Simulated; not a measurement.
Name crystals whose band gap lies between 1.69 and 2.6 eV and whose electron conductivity mass lies between 0.26 and 0.41 mₑ, by the program with PBEsol, rigid bands.

Many crystals can fit; among those computed here:
- K2S (Fm-3m): 2.35 eV, 0.36 mₑ
- CaS (Fm-3m): 2.16 eV, 0.41 mₑ
- KMgH3 (Pm-3m): 2.36 eV, 0.36 mₑ
- Rb₂S (Fm-3m): 2.00 eV, 0.34 mₑ
- BeSe (F-43m): 2.47 eV, 0.35 mₑ

Masses are for dilute carriers at 300 K, harmonic means over directions unless an axis is named. Spin-orbit coupling is left out.

Formula and space group known from diffraction (Crystallography Open Database), not checked to be the room-temperature form: K2S (Fm-3m), KMgH3 (Pm-3m), Rb2S (Fm-3m).
